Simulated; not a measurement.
wurtzite CdS, (10-10) cell, on its own PBE lattice.

```xyz
8
Lattice="4.1965 0.0000 0.0000 0.0000 6.8289 0.0000 0.0000 0.0000 7.2681" Properties=species:S:1:pos:R:3 pbc="T T T"
Cd     0.0000    -0.0016     0.0000
S      0.0000     2.5692     0.0001
Cd     2.0982     3.4129     1.2114
S      2.0982     5.9837     1.2113
Cd     2.0982    -0.0016     3.6340
S      2.0982     2.5692     3.6341
Cd     0.0000     3.4129     4.8454
S      0.0000     5.9837     4.8453
```

Values marked by level come from PBE (plane waves to 420 eV, PAW); r2SCAN (plane waves to 500 eV, PAW); PBE with spin-orbit coupling (plane waves to 420 eV, PAW); HSE06 (plane waves to 420 eV, PAW); HSE06 with spin-orbit coupling (plane waves to 420 eV, PAW). Geometries and values that name no level are of the first. Values not marked SOC have no spin–orbit coupling; PBE gaps are too small against experiment. Its k-point mesh 7×5×4, Fermi–Dirac width 0.01 eV. HSE06 ran on meshes of its own (5×3×3, 4×3×3); its edges and gaps are taken over the mesh and over extra points off it, mostly where PBE has its edges.

All levels ran on one geometry.

```tsv
level	mesh	gap (eV)	valence edge over the mean potential (eV)	conduction edge (eV)
PBE	7×5×4	1.11	0.90	2.01
r2SCAN	7×5×4	1.57	0.63	2.19
HSE06	5×3×3	2.12	0.25	2.37
PBE+SOC	7×5×4	1.10	0.91	2.01
HSE06+SOC	4×3×3	2.10	0.27	2.38
```
